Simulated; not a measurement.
**Short convergence ladders for Sb₂Te₃ (R3m, 5 atoms in the cell)**

```xyz
5
Lattice="10.1969 -2.1236 0.0000 10.1969 2.1236 0.0000 9.7546 0.0000 3.6515" Properties=species:S:1:pos:R:3 pbc="T T T"
Sb    12.0788     0.0000     1.4630
Sb    18.1191     0.0000     2.1946
Te     0.0000     0.0000     0.0000
Te     6.4216     0.0000     0.7778
Te    23.7267     0.0000     2.8737
```

Base method: PBE (plane waves, PAW).

Base settings: basis.ecutwfc = 420 eV; kpoints.mp_grid.grid = 3 3 3; hamiltonian.xc = pbe; hamiltonian.pseudopotentials = {kind: paw} (the program's default PAW files); scf.occupations.method = fermi_dirac; scf.occupations.width = 0.02 eV.

The count of work is k-points × plane waves × bands × iterations; it is no time. Core times come from one kind of shared machine, to one figure; runs under 30 s give none.

**The cutoff for other potential files**

Level: DFT, PBE, plane waves, harder PAW files (source: dft).

In this ladder: hamiltonian.pseudopotentials = {kind: paw, source: dft}.

The second cell is the first with its lattice scaled by 0.98.

The mesh stays at the base's, so the ladder's end is converged at best in this setting alone.

The first pressure column holds the program's estimate of the finite-basis (Pulay) stress, which hides part of the cutoff error; the other is without it.

Only quantities that move along the ladder and can be compared are tabulated; the gap is left out on so coarse a mesh.

| basis.ecutwfc | free energy less the last step's (meV/atom) | energy of the compressed cell less the first (meV/atom) | pressure (GPa) | pressure without the Pulay estimate (GPa) | largest difference of a force vector from the last step's (eV/Å) | count of work / last |
|---|---|---|---|---|---|---|
| 290 eV | 14312.42 | -3.68 | 3.31 | -295.42 | 0.135 | 0.12 |
| 350 eV | 3739.97 | 133.90 | 3.18 | -99.56 | 0.046 | 0.16 |
| 450 eV | 275.35 | 62.32 | 3.42 | -9.14 | 0.005 | 0.21 |
| 545 eV | 8.35 | 63.94 | 3.46 | 2.77 | 0.000 | 0.27 |
| 640 eV | 0.51 | 64.00 | 3.47 | 3.47 | 0.000 | 0.39 |
| 770 eV | 0.24 | 64.00 | 3.47 | 3.47 | 0.000 | 0.52 |
| 960 eV | 0.12 | 64.00 | 3.47 | 3.47 | 0.000 | 0.65 |
| 1280 eV | 0.00 | 63.99 | 3.47 | 3.47 | 0.000 | 1.0 |

Coarsest basis.ecutwfc that holds the pressure within 0.1 GPa of the last step, with all finer ones: 450 eV, at 0.21 of the last step's count of work; the step before is off by 0.28 GPa.

Coarsest basis.ecutwfc that holds the free energy within 2 meV/atom of the last step, with all finer ones: 640 eV, at 0.39 of the last step's count of work; the step before is off by 8.4 meV/atom.

Coarsest basis.ecutwfc that holds the energy of the compressed cell less the first within 0.2 meV/atom of the last step, with all finer ones: 545 eV, at 0.27 of the last step's count of work; the step before is off by 1.7 meV/atom.

The energy difference between the two cells stays within 1 meV/atom of the last step's from 545 eV on, the total only from 640 eV on: much of the error is common to both cells and cancels.

At the lowest cutoff the pressure without the Pulay estimate lies 299 GPa under the last step's, the usual sign of Pulay stress in an incomplete plane-wave basis.

**The cutoff for other potential files**

Level: DFT, PBE, plane waves, norm-conserving files (source: dft).

In this ladder: hamiltonian.pseudopotentials = {kind: nc, source: dft}.

The second cell is the first with its lattice scaled by 0.98.

The mesh stays at the base's, so the ladder's end is converged at best in this setting alone.

The first pressure column holds the program's estimate of the finite-basis (Pulay) stress, which hides part of the cutoff error; the other is without it.

Only quantities that move along the ladder and can be compared are tabulated; the gap is left out on so coarse a mesh.

```csv
basis.ecutwfc,free energy less the last step's (meV/atom),energy of the compressed cell less the first (meV/atom),pressure (GPa),pressure without the Pulay estimate (GPa),largest difference of a force vector from the last step's (eV/Å),count of work / last
505 eV,54046.64,-174.47,-0.93,-977.94,0.592,0.12
615 eV,14216.99,-28.91,2.65,-401.46,0.083,0.16
785 eV,879.88,45.76,3.26,-42.01,0.003,0.21
950 eV,16.65,64.08,3.47,1.91,0.000,0.28
1120 eV,0.69,64.14,3.48,3.47,0.001,0.35
1345 eV,0.46,64.13,3.48,3.48,0.000,0.46
1680 eV,0.21,64.11,3.48,3.47,0.000,0.65
2240 eV,0.00,64.10,3.48,3.48,0.000,1.0
```

Coarsest basis.ecutwfc that holds the energy of the compressed cell less the first within 2 meV/atom of the last step, with all finer ones: 950 eV, at 0.28 of the last step's count of work; the step before is off by 18 meV/atom.

Coarsest basis.ecutwfc that holds the pressure without the Pulay estimate within 1 GPa of the last step, with all finer ones: 1120 eV, at 0.35 of the last step's count of work; the step before is off by 1.6 GPa.

Coarsest basis.ecutwfc that holds the pressure within 1 GPa of the last step, with all finer ones: 615 eV, at 0.16 of the last step's count of work; the step before is off by 4.4 GPa.

The energy difference between the two cells stays within 1 meV/atom of the last step's from 950 eV on, the total only from 1120 eV on: much of the error is common to both cells and cancels.

At the lowest cutoff the pressure without the Pulay estimate lies 981 GPa under the last step's, the usual sign of Pulay stress in an incomplete plane-wave basis.

**The relaxed cell against the cutoff**

On Sb₂Te₃ (R-3m, 5 atoms in the cell): atoms on their sites.

In this ladder: relax = cell and atoms.

The mesh stays at the base's, so the ladder's end is converged at best in this setting alone.

Only quantities that move along the ladder and can be compared are tabulated; the gap is left out on so coarse a mesh.

```csv
basis.ecutwfc,relaxed volume (Å³/atom),relaxation steps,core time / last (rough)
210 eV,33.396,98,2
295 eV,34.686,32,1.0
355 eV,34.901,12,0.5
420 eV,35.017,8,–
505 eV,34.934,8,0.5
630 eV,34.981,8,0.6
840 eV,34.981,8,1
```

Coarsest basis.ecutwfc that holds the relaxed volume within 0.07 Å³/atom of the last step, with all finer ones: 420 eV; the step before is off by 0.080 Å³/atom.

At the lowest cutoff the cell relaxes to a volume 4.5 % smaller than at the highest. The program relaxes on a stress corrected for the finite basis.

On the base run: the starting cell has typed, rounded lattice constants, without a prior relaxation at this level. Its lattice was rescaled by up to half a per cent. One atom was moved a little off its site on purpose.

Left out of this page: 1 run of the series failed or unconverged.

Keys are those of the program.
